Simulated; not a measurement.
# A computed series for LiNbO3: pressure series

The reference is LiNbO₃ in its centrosymmetric, paraelectric high-temperature structure (space group R-3c, No. 167; a = 5.1823 Å, c = 13.6476 Å (hexagonal axes)). At room temperature LiNbO₃ is ferroelectric, with the polar space group R3c; the symmetry kept here rules out that distortion.

Cell and atoms are relaxed at each pressure.

The values are results of PBEsol (PAW; 420 eV plane waves; without spin-orbit coupling), not measurements.

| variant | density | shortest interatomic distance | band gap |
|---|---|---|---|
| base | 4.64 g/cm³ | 1.967 Å | 2.55 eV |
| pressure −2 GPa | 4.58 g/cm³ | 1.985 Å | 2.51 eV |
| pressure −1 GPa | 4.61 g/cm³ | 1.978 Å | 2.53 eV |
| pressure 0.3 GPa | 4.65 g/cm³ | 1.965 Å | 2.56 eV |
| pressure 0.7 GPa | 4.66 g/cm³ | 1.960 Å | 2.57 eV |
| pressure 1.5 GPa | 4.69 g/cm³ | 1.952 Å | 2.58 eV |
| pressure 3 GPa | 4.73 g/cm³ | 1.938 Å | 2.61 eV |
| pressure 5 GPa | 4.78 g/cm³ | 1.920 Å | 2.65 eV |
| pressure 7.5 GPa | 4.85 g/cm³ | 1.900 Å | 2.67 eV |
| pressure 10 GPa | 4.91 g/cm³ | 1.882 Å | 2.69 eV |

Load acts through the strain it causes; cell and atoms are relaxed under it. Whether these cells are dynamically stable was not tested. No other phases were tried under pressure.
